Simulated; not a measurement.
(BaO)6/(ScAs)6 rock salt (001) superlattice on ScAs

A (001) superlattice of 6 layers of BaO and 6 of ScAs (both in the rock salt type), in-plane lattice that of ScAs; the cell holds Ba6O6Sc6As6.

All values below come from PBE (plane waves to 420 eV, PAW). Spin–orbit coupling is left out. Its k-point mesh 10×10×1, Fermi–Dirac width 0.05 eV.

| Property | Value |
|---|---|
| period | 33.78 Å |
| in-plane lattice vector | 3.878 Å |
| strain of bulk BaO held on this lattice, in plane and along the normal | -1.60 %, then +1.35 % |

```xyz
24
Lattice="3.8781 0.0000 0.0000 0.0000 3.8781 0.0000 0.0000 0.0000 33.7831" Properties=species:S:1:pos:R:3 pbc="T T T"
Ba     0.0000     0.0000     0.0538
O      1.9391     1.9391    -0.4603
Ba     1.9391     1.9391     3.0420
O      0.0000     0.0000     2.9461
Ba     0.0000     0.0000     5.7803
O      1.9391     1.9391     5.6900
Ba     1.9391     1.9391     8.5528
O      0.0000     0.0000     8.6431
Ba     0.0000     0.0000    11.2910
O      1.9391     1.9391    11.3869
Ba     1.9391     1.9391    14.2793
O      0.0000     0.0000    14.7933
Sc     0.0000     0.0000    16.8931
As     1.9391     1.9391    17.2858
Sc     1.9391     1.9391    19.9722
As     0.0000     0.0000    19.8925
Sc     0.0000     0.0000    22.6514
As     1.9391     1.9391    22.7133
Sc     1.9391     1.9391    25.4647
As     0.0000     0.0000    25.4029
Sc     0.0000     0.0000    28.1439
As     1.9391     1.9391    28.2237
Sc     1.9391     1.9391    31.2230
As     0.0000     0.0000    30.8303
```
